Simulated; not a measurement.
The parent structure is SnO$_{2}$ in the rutile structure (space group P4_2/mnm, No. 136; a = 4.769 Å, c = 3.212 Å).

Method: PBEsol (PAW, no spin-orbit coupling).

Before the change:

| Item | Result |
|---|---|
| Band gap | 0.92 eV |
| Electron mass | 0.17 mₑ along c, 0.19 mₑ across (at Γ) |
| Shortest interatomic distance | 2.066 Å |

The change: a hydrostatic pressure of 22.5 GPa.

Problem. What does the calculation give for the band gap after the change?

Solution. The band gap increases by 1.05 eV (0.92 eV → 1.97 eV).

Problem. Predict the new electron mass.

Solution. The electron mass changes from 0.17 mₑ along c, 0.19 mₑ across (at Γ) to 0.21 mₑ along c, 0.24 mₑ across (at Γ).

Problem. Predict the new shortest interatomic distance.

Solution. The shortest interatomic distance decreases by 0.084 Å, from 2.066 Å to 1.982 Å.

Load acts through the strain it causes; cell and atoms are relaxed under it from a rutile start and keep the rutile symmetry. Real SnO$_{2}$ distorts to the orthorhombic CaCl$_{2}$-type structure below this pressure, so the compressed cell is a hypothetical rutile one. Masses are band curvatures over ±0.01 Å⁻¹ around the edge. Whether these cells are dynamically stable was not tested. Competing high-pressure phases were not computed.
